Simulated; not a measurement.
Starting structure for S on the 1x1 (0001) surface of hcp Co, ferromagnetic, one in a 2x2 cell, started at the site 'hollow Co-Co-Co over Co at depth 2.0 Å'.

```yaml
crystal:
  lattice:
    - [4.98583, 0.00000, 0.00000]
    - [-2.49292, 4.31786, 0.00000]
    - [0.00000, 0.00000, 25.50000]
  atoms:
    - { symbol: Co, position: [0.33333, 0.16667, 0.38286] }
    - { symbol: Co, position: [0.33333, 0.66667, 0.38286] }
    - { symbol: Co, position: [0.83333, 0.16667, 0.38286] }
    - { symbol: Co, position: [0.83333, 0.66667, 0.38286] }
    - { symbol: Co, position: [0.16667, 0.33333, 0.45946] }
    - { symbol: Co, position: [0.16667, 0.83333, 0.45946] }
    - { symbol: Co, position: [0.66667, 0.33333, 0.45946] }
    - { symbol: Co, position: [0.66667, 0.83333, 0.45946] }
    - { symbol: Co, position: [0.33333, 0.16667, 0.54054] }
    - { symbol: Co, position: [0.33333, 0.66667, 0.54054] }
    - { symbol: Co, position: [0.83333, 0.16667, 0.54054] }
    - { symbol: Co, position: [0.83333, 0.66667, 0.54054] }
    - { symbol: Co, position: [0.16667, 0.33333, 0.61714] }
    - { symbol: Co, position: [0.16667, 0.83333, 0.61714] }
    - { symbol: Co, position: [0.66667, 0.33333, 0.61714] }
    - { symbol: Co, position: [0.66667, 0.83333, 0.61714] }
    - { symbol: S, position: [0.33333, 0.16667, 0.69086] }
```

The numbers are results of PBE (plane waves to 420 eV, PAW), not measurements.

Set-up: 17 atoms, 6.0 Å thick at the start under the adsorbate (thin: gaps and levels are the slab's own); mesh 7x7x1; 0.1 eV smearing; dipole correction on; 8 atoms held, the rest relaxed; symmetry of the start imposed; spin-polarised, no spin-orbit, no U, no dispersion correction. Held atoms (counted from 1): 1, 2, 3, 4, 5, 6, 7, 8.

Q: Which atoms move most when this structure relaxes, how far, and what energy is gained?

A: the energy falls by 0.38 eV. At the end it is bonded to 3 Co. In PBE it is, or lies within 0.03 eV of, the lowest of the starts that converged. Moves over a fifth of the largest (Å, atoms counted from 1):

| atom | Δx | Δy | Δz |
|---|---|---|---|
| S17 | 0.00 | 0.00 | -0.27 |
| Co13 | -0.04 | 0.03 | 0.02 |
| Co14 | 0.00 | -0.05 | 0.02 |
| Co15 | 0.04 | 0.03 | 0.02 |

Path of the relaxation:

| step | E − E_final (eV) | largest force component (eV/Å) |
|---|---|---|
| 1 | 0.379 | 2.388 |
| 2 | 0.133 | 1.450 |
| 3 | 0.005 | 0.281 |
| 4 | 0.000 | 0.016 |
| 5 | 0.000 | 0.016 |
